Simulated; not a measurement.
**CsBr, thickness series**

Take CsBr in the CsCl type structure (space group Pm-3m, No. 221; a = 4.389 Å) as the base. Axes: x, y, z lie along the cube axes.

Free-standing slabs (2 atom(s) a layer) normal to [110] with 15 Å of vacuum; in-plane cell held at bulk.

Level of theory: Kohn–Sham DFT with the PBE functional, run with PAW and 420 eV plane waves, no SOC.

Notes on the quantities. excess energy per area of both faces: slab less bulk energy over the cell's area: twice a surface energy.

| variant | band gap | excess energy per area of both faces | thickness between the outermost nuclei |
|---|---|---|---|
| base | 4.26 eV | – | – |
| 1 layer | 3.09 eV | – | – |
| 2 layers | 3.85 eV | 0.24 J/m² | 3.00 Å |
| 3 layers | 3.73 eV | 0.25 J/m² | 6.13 Å |
| 4 layers | 3.81 eV | 0.25 J/m² | 9.23 Å |
| 5 layers | 3.81 eV | 0.25 J/m² | 12.34 Å |
| 6 layers | 3.83 eV | 0.25 J/m² | 15.44 Å |
| 7 layers | 3.83 eV | 0.25 J/m² | 18.55 Å |

Slab and bulk use different k-meshes, which limits the precision of the excess energy. Whether these cells are dynamically stable was not tested.
